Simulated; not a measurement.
Band-edge transport in semiconductors and insulators: SnSe2 (P-3m1) under several functionals (unnamed code without spin-orbit coupling). The PBE cell:

Space group P-3m1 (No. 164); a = b = 3.840 Å, c = 6.006 Å, α = β = 90.00°, γ = 120.00°

```
atom  site  symmetry       x       y       z
----  ----  --------  ------  ------  ------
Sn      1a      -3m.  0.0000  0.0000  0.0000
Se      2d       3m.  0.3333  0.6667  0.2653
```

```json
[
 {"Functional": "PBE", "cell relaxed with": "PBE+d3bj", "volume (Å³/atom)": "25.57", "band gap": "0.33 eV", "electron conductivity mass": "0.28 mₑ", "Seebeck coefficient, n-type 1e19 cm⁻³": "-296 μV/K"},
 {"Functional": "r2SCAN", "cell relaxed with": "PBEsol+d3bj", "volume (Å³/atom)": "23.87", "band gap": "0.37 eV", "electron conductivity mass": "0.24 mₑ", "Seebeck coefficient, n-type 1e19 cm⁻³": "-284 μV/K"}
]
```

For the band gap, PBE gives 0.33 eV and r2SCAN 0.37 eV: PBE lies 11 % below. The two cells differ as well, so this difference mixes the effect of the functional with that of the geometry and isn't the functional's alone.

Masses are for dilute carriers at 300 K, harmonic means over directions unless an axis is named. Seebeck coefficients are for the stated density at 300 K, with one relaxation time for all states and whether or not that doping can be reached. Spin-orbit coupling is left out.

Formula and space group known from diffraction (Crystallography Open Database), not checked to be the room-temperature form: SnSe2 (P-3m1). PBEsol with a dispersion correction tends to overbind, so the cell can be several per cent short, in bad cases over ten, which usually narrows a gap: SnSe2 (P-3m1).
